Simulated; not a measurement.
# Mg3Sb2 with two functionals, pressure 30 GPa

The reference is Mg3Sb2 (space group P-3m1, No. 164; a = 4.596 Å, c = 7.272 Å).

(Cell as relaxed with PBE.)

Levels (PAW): PBE (420 eV, spin-orbit coupling left out); r2SCAN (500 eV, scalar-relativistic without spin-orbit coupling).

Each level relaxes its own structure.

```
base                      PBE    r2SCAN
-------------------  --------  --------
volume per atom      26.60 Å³  26.18 Å³
lattice parameter a   4.596 Å   4.567 Å
band gap              0.15 eV   0.61 eV
```

Modification: a hydrostatic pressure of 30 GPa.

```tsv
quantity	PBE	r2SCAN
shortest interatomic distance	2.589 Å	…
c/a ratio	1.567	…
```

**Question.** What does r2SCAN give?

**Answer.** 
- shortest interatomic distance, r2SCAN: 2.576 Å
- c/a ratio, r2SCAN: 1.568

PBE's shortest interatomic distance lies 0.013 Å above r2SCAN's (0.5 %). Neither level is exact; r2SCAN is the comparison here, not a measurement.

Spin-orbit coupling, missing from the scalar runs, can matter with Sb. Load acts through the strain it causes; cell and atoms are relaxed under it. Whether these cells are dynamically stable was not tested. Competing high-pressure phases were not computed. All final runs are without spin polarisation. The zero or small gap of Mg3Sb2 and Mg3Sb2 under pressure 30 GPa can change with the level of theory.
